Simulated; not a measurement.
**Response to strain in GaN**

The parent structure is GaN in the wurtzite structure (space group P6_3mc, No. 186; a = 3.183 Å, c = 5.184 Å). Axes: x lies along a and z along c of the hexagonal cell.

Strains are applied to the cell and any free atomic positions relax; under biaxial strain the out-of-plane vector relaxes too; under stress the whole cell relaxes.

Level of theory: r2SCAN (PAW, no spin-orbit coupling).

Notes on the quantities. pressure: mean of the normal stresses, compression positive.

```csv
variant,electron mass,band gap,pressure
base,"0.17 mₑ along c, 0.19 mₑ across (at Γ)",2.35 eV,0.0 kbar
"biaxial strain −3.37 %, plane normal [001], relaxed out of plane","0.16 mₑ out of plane, 0.22 mₑ in plane (at Γ)",2.43 eV,114.2 kbar
"biaxial strain −1.74 %, plane normal [001], relaxed out of plane","0.17 mₑ out of plane, 0.20 mₑ in plane (at Γ)",2.42 eV,55.7 kbar
"biaxial strain +0.79 %, plane normal [001], relaxed out of plane","0.17 mₑ out of plane, 0.18 mₑ in plane (at Γ)",…,-23.0 kbar
"biaxial strain +0.95 %, plane normal [001], relaxed out of plane","0.17 mₑ out of plane, 0.18 mₑ in plane (at Γ)",2.25 eV,-27.5 kbar
isotropic strain −0.87 %,"0.18 mₑ along c, 0.20 mₑ across (at Γ)",…,54.6 kbar
isotropic strain −0.69 %,"0.18 mₑ along c, 0.20 mₑ across (at Γ)",2.50 eV,42.8 kbar
tensor shear ε_xy = −2.34 %,"0.17 mₑ along z, 0.19 mₑ across (at Γ)",…,0.1 kbar
"uniaxial stress, 1 GPa compression along x","0.17 mₑ along z, 0.19 mₑ across (at Γ)",2.34 eV,–
"uniaxial stress, 2 GPa tension along x","0.17 mₑ along z, 0.19 mₑ across (at Γ)",2.31 eV,–
```

What belongs in the blanks?


- biaxial strain +0.79 %, plane normal [001], relaxed out of plane, band gap: 2.27 eV
- isotropic strain −0.87 %, band gap: 2.53 eV
- tensor shear ε_xy = −2.34 %, band gap: 2.20 eV

Effective masses come from finite differences of ±0.01 Å⁻¹. Stability under load was not tested beyond the relaxation.
